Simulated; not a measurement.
Pressure series in LaCoO3

Start from LaCoO₃ (orthorhombic Imma perovskite, not the rhombohedral phase found in reality; 10 atoms a cell; ferromagnetic).

Cell and atoms are relaxed at each pressure.

All numbers come from an electronic-structure code, PBEsol, PAW, cutoff 420 eV, no spin-orbit coupling.

```csv
case,shortest interatomic distance,largest site moment
base,1.915 Å,1.0 μB
P = −1 GPa,?,1.0 μB
P = 0.3 GPa,1.914 Å,1.0 μB
P = 0.7 GPa,1.912 Å,1.0 μB
P = 1.5 GPa,1.909 Å,0.9 μB
P = 3 GPa,1.902 Å,0.9 μB
P = 5 GPa,1.893 Å,0.9 μB
P = 7.5 GPa,1.884 Å,0.8 μB
P = 10 GPa,1.878 Å,0.0 μB
```

Task: Fill in the withheld entries from the trend.

Result: 
- P = −1 GPa, shortest interatomic distance: 1.920 Å

The k-mesh was thinned below the usual density for a cell of low symmetry. Relaxations keep the symmetry of their start, so a distortion to a lower symmetry or another phase is not found. In the run at 10 GPa the seeded moments were lost during the SCF, and no other magnetic start is shown there, so the drop to 0.0 μB does not by itself prove a transition under pressure. No Hubbard U is applied, and the spin state is the run's own (ferromagnetic up to 7.5 GPa, non-magnetic at 10 GPa); the real compound is a non-magnetic, low-spin insulator at low temperature.
